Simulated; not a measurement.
Band offsets of MgSe less Ge at a (110) junction, Ge in the diamond type and MgSe in the zinc blende type (held in it, though it need not be the stable form) on the lattice of Ge, plain interfaces, from a 7/7 superlattice relaxed at PBE. Every level ran on that geometry; hybrids on coarser meshes.

Methods: PBE (plane waves to 420 eV, PAW); HSE06 (plane waves to 420 eV, PAW); HSE06 with spin-orbit coupling (plane waves to 420 eV, PAW). Geometries and values that name no level are of the first. Values not marked SOC have no spin–orbit coupling; PBE gaps are too small against experiment. Its k-point mesh 8×6×1, Fermi–Dirac width 0.01 eV. HSE06 ran on meshes of its own (5×4×5, 4×3×1, 4×3×4); its edges and gaps are taken over the mesh and over extra points off it, mostly where PBE has its edges.

```csv
level,valence offset (eV),conduction offset (eV),alignment
HSE06,-2.32,+0.81,type I
HSE06+SOC,-2.33,+0.80,type I
```
